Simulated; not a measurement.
A bare Be wire along [0001], 10 atoms a period, stretched and compressed along its axis from its relaxed period of 3.319 Å, atoms relaxed at each length.

Method: PBE (plane waves to 420 eV, PAW). Mesh 1×1×18. No spin polarisation. Isolated but for its images some 11 Å away. An idealised model, cut from the bulk lattice. Symmetry and one short period hold its shape; lower forms weren't sought. Buckling under compression is shut out by symmetry and the short period. Energies are free energies at a Fermi–Dirac width of 0.05 eV, from the unstrained cell.

```
strain (%)  energy (meV a period)  axial force (nN)
----------  ---------------------  ----------------
-3.0                          +49             -1.59
-1.5                          +12             -0.78
0.0                             0             -0.01
+1.5                          +11             +0.71
+3.0                          +44             +1.39
+6.0                         +169             +2.59
```

The slope of the force at zero strain is 50 nN.
